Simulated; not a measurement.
Lowest of 6 computed structures of the (110) face of alpha tin against the chemical potentials of H and Cl, with its surface energy in J/m². Each slab's bottom is built like the top and closed by H; its share is half the symmetric H-closed slab's excess energy. Atoms count from the bulk crystal, ½ H2 and ½ Cl2 at 0 K; no zero-point or thermal terms; pairings within the small cells named, not the largest reconstructions. Small differences also carry the error of unlike k-meshes. Structures: A: no caps; B: Cl on every dangling bond; C: Cl on a one-bond Sn at depth 0.0 Å, H on the other 1 dangling bonds.

Computed with PBE (plane waves to 420 eV, PAW).

```json
[
 {"Δμ(H) (eV)": "-1.6", "Δμ(Cl) = -2.6 eV": "A 0.80", "Δμ(Cl) = -2.2 eV": "A 0.80", "Δμ(Cl) = -1.9 eV": "…", "Δμ(Cl) = -1.6 eV": "B 0.48", "Δμ(Cl) = -1.3 eV": "B 0.17"},
 {"Δμ(H) (eV)": "-1.3", "Δμ(Cl) = -2.6 eV": "A 0.80", "Δμ(Cl) = -2.2 eV": "A 0.80", "Δμ(Cl) = -1.9 eV": "…", "Δμ(Cl) = -1.6 eV": "B 0.48", "Δμ(Cl) = -1.3 eV": "B 0.17"},
 {"Δμ(H) (eV)": "-1.0", "Δμ(Cl) = -2.6 eV": "A 0.80", "Δμ(Cl) = -2.2 eV": "A 0.80", "Δμ(Cl) = -1.9 eV": "B 0.78", "Δμ(Cl) = -1.6 eV": "B 0.48", "Δμ(Cl) = -1.3 eV": "B 0.17"},
 {"Δμ(H) (eV)": "-0.7", "Δμ(Cl) = -2.6 eV": "…", "Δμ(Cl) = -2.2 eV": "A 0.80", "Δμ(Cl) = -1.9 eV": "B 0.78", "Δμ(Cl) = -1.6 eV": "B 0.48", "Δμ(Cl) = -1.3 eV": "B 0.17"},
 {"Δμ(H) (eV)": "-0.4", "Δμ(Cl) = -2.6 eV": "A 0.80", "Δμ(Cl) = -2.2 eV": "A 0.80", "Δμ(Cl) = -1.9 eV": "C 0.77", "Δμ(Cl) = -1.6 eV": "B 0.48", "Δμ(Cl) = -1.3 eV": "B 0.17"}
]
```

Complete the blanks.


- -1.6, Δμ(Cl) = -1.9 eV: B 0.78
- -1.3, Δμ(Cl) = -1.9 eV: B 0.78
- -0.7, Δμ(Cl) = -2.6 eV: A 0.80
